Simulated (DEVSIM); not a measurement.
Structure: Ru/ZrO2/p-Ge capacitor, at 300 K.

```csv
layer (left to right),material,thickness (nm),Na (cm⁻³)
1,ZrO2,15.0,-
2,Ge,940,4e17
```

Metal gate on the left, work function 4.7 eV. Fixed charge at the semiconductor interface 0 cm⁻² (in units of +e); no interface traps.

The device is made up for the run: typed textbook-type constants, with dimensions and the other settings drawn at random. Values at 300 K; Nc and Nv go as T^1.5, mobilities as T to minus their exponent, the gap by Varshni's rule with the affinity fixed.

| parameter | ZrO2 | Ge |
|---|---|---|
| gap (eV) | 5.7 | 0.664 |
| affinity (eV) | 2.6 | 4 |
| permittivity | 25 | 16 |
| Nc (cm⁻³) | - | 1.04e19 |
| Nv (cm⁻³) | - | 6e18 |
| Varshni α (eV/K) | - | 0.000477 |
| Varshni β (K) | - | 235 |

DEVSIM, 1D Poisson equation in equilibrium, Boltzmann statistics, complete ionisation; no quantum confinement or tunnelling. Metal contacts follow the ideal Schottky-Mott rule: no Fermi-level pinning, no interface dipoles.

The temperature was swept, all else fixed.

```
temperature (K)  flat-band voltage (V)  threshold voltage (band bending 2φF) (V)  minimum of the low-frequency capacitance (μF/cm²)
---------------  ---------------------  ----------------------------------------  -------------------------------------------------
250                               0.07                                      0.85                                              0.263
300                               0.11                                      0.82                                              0.283
350                               0.14                                      0.79                                              0.309
400                               0.18                                      0.75                                              0.342
450                               0.23                                      0.71                                              0.386
500                               0.27                                      0.67                                              0.448
```

From the first row to the last the flat-band voltage goes from 0.07 to 0.27. From the first row to the last the threshold voltage (band bending 2φF) goes from 0.85 to 0.67.
